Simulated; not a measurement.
Start from a 16-atom supercell of InN in the wurtzite structure (space group P6_3mc, No. 186) at its relaxed geometry.

```xyz
16
Lattice="7.0950 0.0000 0.0000 -3.5475 6.1444 0.0000 3.5475 6.1444 5.7226" Properties=species:S:1:pos:R:3 pbc="T T T"
In     1.7737     1.0241     0.0129
In     0.0000     4.0963     0.0129
In     5.3212     1.0241     0.0129
In     3.5475     4.0963     0.0129
In     3.5475     8.1926     2.8742
In     5.3212     5.1204     2.8742
In     0.0000     8.1926     2.8742
In     1.7737     5.1204     2.8742
N      5.3212     7.1685     3.5648
N      7.0950     4.0963     3.5648
N      1.7737     7.1685     3.5648
N      3.5475     4.0963     3.5648
N      0.0000     2.0481     0.7035
N     -1.7737     5.1204     0.7035
N      3.5475     2.0481     0.7035
N      1.7737     5.1204     0.7035
```

The values are results of r2SCAN, no SOC, not measurements.

For the base:

| Quantity | Result |
|---|---|
| Pressure | 0.0 GPa |

Modification: one Li atom is added in an open site, starting 2.26 Å from the nearest host atom, atoms relaxed at fixed cell, starting from a slightly rattled geometry.

Q: Predict the new largest displacement of a host atom from its site in the perfect cell.

A: The largest displacement of a host atom from its site in the perfect cell comes out as 0.14 Å.

Q: Predict the new pressure.

A: The pressure goes from zero to 4.8 GPa.

In so small a cell the defect repeats every few ångströms: this is an ordered compound, not a dilute defect. A case with no gap was solved on a k-mesh chosen for an insulator, which is coarse for it. All final runs are without spin polarisation. The defect cell is not spin-polarised.
